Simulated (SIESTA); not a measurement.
Troubleshooting SIESTA: a failed run on ZnGa2O4 (Fd-3m, 14 atoms in the cell). The aim is a self-consistent single point with DFT, GGA revPBE, numerical atomic orbitals DZP, PseudoDojo PBE standard norm-conserving potentials (rewritten from UPF to PSML).

Cell that was meant: a = 5.8902 Å, b = 5.8902 Å, c = 5.8902 Å, α = 60.00°, β = 60.00°, γ = 60.00°.

Part of the input:

```
OccupationFunction           MP
OccupationMPOrder            0
ElectronicTemperature        0.02 eV
Spin                         spin-orbit
%block DM.InitSpin
  1 0.00 0.00 0.00
  2 0.00 0.00 0.00
  3 0.00 0.00 0.00
  4 0.00 0.00 0.00
  5 0.00 0.00 0.00
  6 0.00 0.00 0.00
  7 0.00 0.00 0.00
  8 0.00 0.00 0.00
  9 0.00 0.00 0.00
  10 0.00 0.00 0.00
  11 0.00 0.00 0.00
  12 0.00 0.00 0.00
  13 0.00 0.00 0.00
  14 0.00 0.00 0.00
%endblock DM.InitSpin

MaxSCFIterations             150
SCF.Mixer.Method             Broyden
```

Output (repeated stretches shortened):

```
reinit: Reading from file input.fdf

reinit: System Name: ZnGa2O4
reinit: System Label: ZnGa2O4

NOTE on units for spin output:
{S} is the spin magnetic moment, in units of the Bohr magneton,
assuming a g-factor for the electron spin of exactly 2.
The spin magnetic moment is then numerically equal to the charge inbalance,
in units of electrons, between the spin-up and -down channels.

Reading KB projs from Zn psml data
The PSML file does not contain lj projs
The PSML file does not contain lj projs

Stopping Program from Node:    0
Stopping Program from Node:    0
```

Task: Read the log: what does the program object to, and what is the fix?

Result: The fault is spin-orbit coupling with scalar-relativistic potentials; here the program stops on it instead of giving results. To fix it, use fully relativistic potentials, or drop the coupling. The program stopped before any SCF iteration.

An input that runs soundly differs in these lines (not the only fix; some lines may just follow from the change or write a value another way):
```diff
-Spin                         spin-orbit
-%block DM.InitSpin
-  1 0.00 0.00 0.00
-  2 0.00 0.00 0.00
-  3 0.00 0.00 0.00
-  4 0.00 0.00 0.00
-  5 0.00 0.00 0.00
-  6 0.00 0.00 0.00
-  7 0.00 0.00 0.00
-  8 0.00 0.00 0.00
-  9 0.00 0.00 0.00
-  10 0.00 0.00 0.00
-  11 0.00 0.00 0.00
-  12 0.00 0.00 0.00
-  13 0.00 0.00 0.00
-  14 0.00 0.00 0.00
-%endblock DM.InitSpin
```

With that input, the run converged in 14 iterations: free energy E − TS -23310.3597 eV; top of the valence band (on the code's own zero) -6.41 eV; gap on the k-point mesh 2.89 eV; pressure 15.26 GPa; largest force (vector length) 0.554 eV/Å (DFT, GGA revPBE, numerical atomic orbitals DZP, PseudoDojo PBE standard norm-conserving potentials (rewritten from UPF to PSML)).

On the sound input: the starting cell has typed, rounded lattice constants, without a prior relaxation at this level. Values carry the incompleteness of an atom-centred basis. With a pressure of about 15 GPa the cell is away from its equilibrium volume at this level.
